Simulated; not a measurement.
A structure of Co-slab on cBN(111), H below, bare-slab (a run towards one local minimum of the spacing) (facing atoms over hollows or bridges; layers strained to one cell; started ferromagnetic) off equilibrium:

```yaml
crystal:
  lattice:
    - [2.54673, 0.00000, 0.00000]
    - [-1.27336, 2.20553, 0.00000]
    - [0.00000, 0.00000, 32.01300]
  atoms:
    - { symbol: N, position: [0.33333, 0.66667, 0.31393] }
    - { symbol: B, position: [0.66667, 0.33333, 0.33048] }
    - { symbol: N, position: [0.66667, 0.33333, 0.37952] }
    - { symbol: B, position: [0.00000, 0.00000, 0.39605] }
    - { symbol: N, position: [0.00000, 0.00000, 0.44510] }
    - { symbol: B, position: [0.33333, 0.66667, 0.46164] }
    - { symbol: H, position: [0.33333, 0.66667, 0.28114] }
    - { symbol: Co, position: [0.66667, 0.33333, 0.53192], spin: 1.7 }
    - { symbol: Co, position: [0.00000, 0.00000, 0.59424], spin: 1.7 }
    - { symbol: Co, position: [0.66667, 0.33333, 0.65656], spin: 1.7 }
    - { symbol: Co, position: [0.00000, 0.00000, 0.71888], spin: 1.7 }
```

Method: PBE+D3(BJ) (plane waves to 420 eV, PAW). No spin–orbit coupling. Its k-point mesh 18×18×1, Fermi–Dirac width 0.05 eV. A dipole correction is on.

Q: What forces act on the atoms (eV/Å, in the order given)?

A: 
| atom | Fx | Fy | Fz |
|---|---|---|---|
| N1 | 0.000 | 0.000 | 0.395 |
| B2 | 0.000 | 0.000 | 0.079 |
| N3 | 0.000 | 0.000 | -0.864 |
| B4 | 0.000 | 0.000 | 0.593 |
| N5 | 0.000 | 0.000 | -0.320 |
| B6 | 0.000 | 0.000 | 0.933 |
| H7 | 0.000 | 0.000 | 0.187 |
| Co8 | 0.000 | 0.000 | -0.577 |
| Co9 | 0.000 | 0.000 | -0.392 |
| Co10 | 0.000 | 0.000 | 0.487 |
| Co11 | 0.000 | 0.000 | -0.520 |
